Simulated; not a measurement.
## NiAl (Pm-3m): the defect Ni vacancy + Ni vacancy + Ni on the Al site (V_Ni+V_Ni+Ni_Al)

These are PBE, PAW (plane waves to 420 eV) values and carry that method's errors. Set-up: 54-site cell; 4×4×4 shifted k-points; start: the Ni site; Ni 2.89 Å away; Al 2.51 Å away; no Hubbard U; not converged in cell size; the relaxation kept the symmetry of the starting site; relaxed from one start, so a lower configuration may exist.

Neighbours after relaxation, in Å: of the emptied site: Al 2.32, Al 2.33, Al 2.33, Ni 2.41, Al 2.42, Al 2.45, Al 2.45, Al 2.49 (the shell may go on); of the emptied site: Al 2.32, Al 2.33, Al 2.33, Ni 2.41, Al 2.42, Al 2.45, Al 2.45, Al 2.49 (the shell may go on); of the Ni atom: Ni 2.57, Ni 2.57, Ni 2.57, Ni 2.57, Al 2.59, Al 2.59, Ni 2.61, Ni 2.61 (the shell may go on).

Formation energies E_f are those of the neutral cell. Chemical conditions: Al-rich (Δμ(Al) = -0.16 eV, Δμ(Ni) = -1.15 eV, bounded by Al3Ni (Pnma); only phases computed here count, gases as isolated molecules at 0 K); Ni-rich (Δμ(Al) = -1.31 eV, Δμ(Ni) = 0.00 eV; only phases computed here count, gases as isolated molecules at 0 K). Reference phases: Al: fcc Al, Ni: fcc Ni, ferromagnetic.

```tsv
charge	moment (μB)	point group	largest move off a lattice site (Å)	E_f, Al-rich (eV)	E_f, Ni-rich (eV)
0	not spin-polarised	C2v	0.24	2.05	2.05
```

Point groups are those of the whole cell at tolerances of 0.03 and 0.1 Å ("near" where only the looser one holds); none is given for unsettled states.

All states together cost very roughly 26 core-minutes.
